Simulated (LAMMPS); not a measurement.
One set-up with several potentials: 320 Si atoms arriving one at a time, 3 ps apart with 0.2 eV each, on 1064 to 1074 Å² (by potential) of the (001) face of Si (diamond structure) held at 840 K.

The levels:
- Si.edip: classical MD, pair style edip, file Si.edip (LAMMPS); Justo, Bazant, Kaxiras, Bulatov and Yip, Phys Rev B, 58, 2539 (1998)
- Si.sw: classical MD, pair style sw, file Si.sw (LAMMPS); Stillinger and Weber,  Phys Rev B, 31, 5262, (1985)
- Si.tersoff.mod: classical MD, pair style tersoff/mod, file Si.tersoff.mod (LAMMPS); Kumagai, Izumi, Hara and Sakai, Comp Mat Sci, 39, 457 (2007)
- Si.tersoff.modc: classical MD, pair style tersoff/mod/c, file Si.tersoff.modc (LAMMPS)
- SiCGe.tersoff-Si(D)-Ge: classical MD, pair style tersoff, file SiCGe.tersoff (SiCGe.tersoff-Si(D)-Ge) (LAMMPS); Tersoff, Phys Rev B, 39, 5566 (1989)
- SiC_1994.tersoff: classical MD, pair style tersoff, file SiC_1994.tersoff (LAMMPS); Tersoff, Phys Rev B, 49, 16349 (1994)
- SiC_Erhart-Albe.tersoff: classical MD, pair style tersoff, file SiC_Erhart-Albe.tersoff (LAMMPS); Erhart and Albe, Phys Rev B, 71, 035211 (2005)

| potential | height | film | roughness | mean coordination inside the film |
|---|---|---|---|---|
| Si.edip | 6.1 Å | crystalline | 1.1 Å | 4.02 |
| Si.sw | 6.1 Å | crystalline | 1.4 Å | 4.03 |
| Si.tersoff.mod | 6.1 Å | crystalline | 1.2 Å | 3.97 |
| Si.tersoff.modc | 6.0 Å | partly crystalline | 0.97 Å | 4.13 |
| SiCGe.tersoff-Si(D)-Ge | 7.2 Å | disordered | 1.8 Å | 3.92 |
| SiC_1994.tersoff | 7.1 Å | disordered | 1.7 Å | 4.06 |
| SiC_Erhart-Albe.tersoff | 6.3 Å | partly crystalline | 1.4 Å | 4.01 |

Caution: growth rates of MD are many orders above those of real deposition.

Caution: the (001) face starts bulk-cut, without dimer rows.
